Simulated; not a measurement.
Consider a (110) superlattice of 15 layers of Sn and 1 of AgI (both in the zinc blende type), in-plane lattice that of InSb; the cell holds Sn30Ag1I1 (AgI held in this type, which need not be the stable form); the substrate's cell, relaxed on its own mesh, departs from cubic by 0.3 %.

Methods: PBE (plane waves to 420 eV, PAW); HSE06 (plane waves to 420 eV, PAW). Geometries and values that name no level are of the first. No spin–orbit coupling; with elements this heavy it can move edges by tenths of an eV. Its k-point mesh 7×5×1, Fermi–Dirac width 0.01 eV. HSE06 ran on meshes of its own (4×3×1); its edges and gaps are taken over the mesh and over extra points off it, mostly where PBE has its edges.

**Question.** Predict its period and gap.

**Answer.** The period comes out as 37.98 Å and the in-plane lattice vector comes out as 4.696 Å. The strain of bulk Sn held on this lattice, in plane and along the normal is -0.25 and -0.50 %, then +0.45 % and the PBE gap of the superlattice over the mesh and listed points off it is closed, bands overlapping by 0.4 eV. The HSE06 gap of the superlattice over the mesh and listed points off it is closed, bands overlapping by 0.1 eV.
